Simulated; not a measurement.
Starting geometry of a relaxation of a model of amorphous Si₆₄, as a machine-learned potential (CHGNet) left it. It is a model cell: composition and starting density were chosen by hand, and all elements were melted together.

```yaml
crystal:
  lattice:
    - [10.83112, 0.00000, 0.00000]
    - [0.00000, 10.83112, 0.00000]
    - [0.00000, 0.00000, 10.83112]
  atoms:
    - { symbol: Si, position: [0.97724, 0.12995, 0.44255] }
    - { symbol: Si, position: [0.57409, 0.51028, 0.03677] }
    - { symbol: Si, position: [0.71011, 0.77927, 0.98958] }
    - { symbol: Si, position: [0.02927, 0.35958, 0.04151] }
    - { symbol: Si, position: [0.36021, 0.31113, 0.03498] }
    - { symbol: Si, position: [0.72776, 0.79756, 0.66943] }
    - { symbol: Si, position: [0.12210, 0.37863, 0.23573] }
    - { symbol: Si, position: [0.72084, 0.43402, 0.53596] }
    - { symbol: Si, position: [0.02947, 0.85333, 0.90818] }
    - { symbol: Si, position: [0.81957, 0.89007, 0.84454] }
    - { symbol: Si, position: [0.30119, 0.49768, 0.26282] }
    - { symbol: Si, position: [0.54290, 0.72006, 0.30900] }
    - { symbol: Si, position: [0.29527, 0.63452, 0.84432] }
    - { symbol: Si, position: [0.71255, 0.13856, 0.29396] }
    - { symbol: Si, position: [0.50909, 0.08391, 0.34474] }
    - { symbol: Si, position: [0.41970, 0.80747, 0.80426] }
    - { symbol: Si, position: [0.80999, 0.35785, 0.02195] }
    - { symbol: Si, position: [0.32021, 0.96608, 0.07833] }
    - { symbol: Si, position: [0.04593, 0.05755, 0.25106] }
    - { symbol: Si, position: [0.26688, 0.83267, 0.40532] }
    - { symbol: Si, position: [0.95759, 0.33593, 0.71992] }
    - { symbol: Si, position: [0.02871, 0.33098, 0.51406] }
    - { symbol: Si, position: [0.69269, 0.24571, 0.86123] }
    - { symbol: Si, position: [0.17393, 0.88227, 0.21692] }
    - { symbol: Si, position: [0.77176, 0.57071, 0.97730] }
    - { symbol: Si, position: [0.37668, 0.14582, 0.18297] }
    - { symbol: Si, position: [0.08045, 0.57163, 0.01665] }
    - { symbol: Si, position: [0.09422, 0.08790, 0.61735] }
    - { symbol: Si, position: [0.79673, 0.50522, 0.34498] }
    - { symbol: Si, position: [0.52078, 0.77289, 0.61714] }
    - { symbol: Si, position: [0.00061, 0.76929, 0.59868] }
    - { symbol: Si, position: [0.02970, 0.76216, 0.10865] }
    - { symbol: Si, position: [0.52517, 0.40803, 0.45260] }
    - { symbol: Si, position: [0.80650, 0.60012, 0.64099] }
    - { symbol: Si, position: [0.20527, 0.33970, 0.72017] }
    - { symbol: Si, position: [0.84843, 0.04087, 0.15362] }
    - { symbol: Si, position: [0.30433, 0.97570, 0.74293] }
    - { symbol: Si, position: [0.18122, 0.01933, 0.91775] }
    - { symbol: Si, position: [0.82211, 0.08547, 0.93441] }
    - { symbol: Si, position: [0.27441, 0.61933, 0.43968] }
    - { symbol: Si, position: [0.82929, 0.82368, 0.16079] }
    - { symbol: Si, position: [0.49933, 0.85238, 0.00031] }
    - { symbol: Si, position: [0.50539, 0.40659, 0.22720] }
    - { symbol: Si, position: [0.00577, 0.49227, 0.37219] }
    - { symbol: Si, position: [0.09295, 0.57767, 0.54950] }
    - { symbol: Si, position: [0.00527, 0.14374, 0.81798] }
    - { symbol: Si, position: [0.38017, 0.46587, 0.74400] }
    - { symbol: Si, position: [0.82761, 0.86385, 0.49404] }
    - { symbol: Si, position: [0.08198, 0.66554, 0.81025] }
    - { symbol: Si, position: [0.47277, 0.88370, 0.42653] }
    - { symbol: Si, position: [0.77773, 0.08633, 0.49773] }
    - { symbol: Si, position: [0.71875, 0.34409, 0.21965] }
    - { symbol: Si, position: [0.44380, 0.57112, 0.56583] }
    - { symbol: Si, position: [0.24122, 0.23032, 0.52984] }
    - { symbol: Si, position: [0.29597, 0.54364, 0.04846] }
    - { symbol: Si, position: [0.75625, 0.72335, 0.33454] }
    - { symbol: Si, position: [0.17476, 0.89418, 0.59002] }
    - { symbol: Si, position: [0.90989, 0.52868, 0.81262] }
    - { symbol: Si, position: [0.76427, 0.25373, 0.65098] }
    - { symbol: Si, position: [0.20452, 0.19504, 0.30654] }
    - { symbol: Si, position: [0.17695, 0.24510, 0.92051] }
    - { symbol: Si, position: [0.50937, 0.36261, 0.88742] }
    - { symbol: Si, position: [0.45614, 0.67603, 0.11539] }
    - { symbol: Si, position: [0.45581, 0.21112, 0.51494] }
```

Computed with PBE, scalar-relativistic without spin-orbit coupling (plane waves to 420 eV, PAW). Sampling: one k-point at (1/4, 1/4, 1/4); Fermi-Dirac width 0.05 eV; no spin polarisation. The cell may change its volume, not its shape.

Neighbours within Si-Si 2.66 Å count as bonded.

Question: What does the relaxation do?

Answer: The energy falls by 106 meV/atom in 52 steps, and the largest force component goes from 0.78 to 0.018 eV/Å. Self-consistency was reached. The volume changes by +3.4 %, to 1314.1 Å³ (the energy change holds a step of up to some meV/atom where a fresh plane-wave basis is taken at the new cell). Stress components of up to 1.1 GPa stay. Mean coordination at one set of cut-offs (metal atoms count anions alone where O, N, F or Cl are present): Si 3.97 to 4.00. A later run seeded with moments lost them.

Question: Which 12 atoms move most, and how (Å, apart from the cell's own change and a common shift)?

Answer: 
| atom | dx | dy | dz |
|---|---|---|---|
| Si21 | 1.39 | 1.21 | -0.21 |
| Si1 | -0.54 | -1.29 | 0.03 |
| Si33 | -0.01 | 0.14 | 1.32 |
| Si49 | 0.54 | 0.84 | -0.79 |
| Si43 | -0.75 | -0.73 | 0.55 |
| Si31 | -0.17 | -0.97 | -0.06 |
| Si53 | 0.37 | 0.44 | -0.78 |
| Si25 | 0.17 | 0.16 | 0.89 |
| Si15 | 0.56 | 0.02 | 0.72 |
| Si52 | -0.80 | 0.30 | 0.19 |
| Si44 | -0.40 | -0.76 | 0.07 |
| Si46 | -0.49 | 0.19 | -0.57 |
